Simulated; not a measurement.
Start from CdTe in the rock salt structure (space group Fm-3m, No. 225; a = 6.127 Å; relaxed with 0.1 eV smearing).

(Cell as relaxed with PBE.)

Levels (PAW): PBE (420 eV, no spin-orbit coupling); PBEsol (420 eV, no spin-orbit coupling).

Each level relaxes its own structure.

```json
[
 {"base": "volume per atom", "PBE": "28.75 Å³", "PBEsol": "27.01 Å³"},
 {"base": "lattice parameter a", "PBE": "6.127 Å", "PBEsol": "6.000 Å"},
 {"base": "band gap", "PBE": "zero", "PBEsol": "zero"}
]
```

One thing is altered: the cell is scaled by 0.9857 in all directions; the atoms relax in the strained cell.

```tsv
quantity	PBE	PBEsol
pressure	2.2 GPa	(withheld)
energy relative to the base (free energy F)	+8.0 meV/atom	(withheld)
band gap	zero	(withheld)
```

Question: Predict the PBEsol column.

Answer: 
- pressure, PBEsol: 2.7 GPa
- energy relative to the base (free energy F), PBEsol: +9.2 meV/atom
- band gap, PBEsol: zero

PBE's pressure lies 0.5 GPa below PBEsol's; PBE's energy relative to the base lies 1.2 meV/atom below PBEsol's; the two agree on the band gap. Neither level is exact; PBEsol is the comparison here, not a measurement.

No phonon test of stability was made. All final runs are without spin polarisation. This is not the structure that CdTe has at room temperature and ambient pressure.
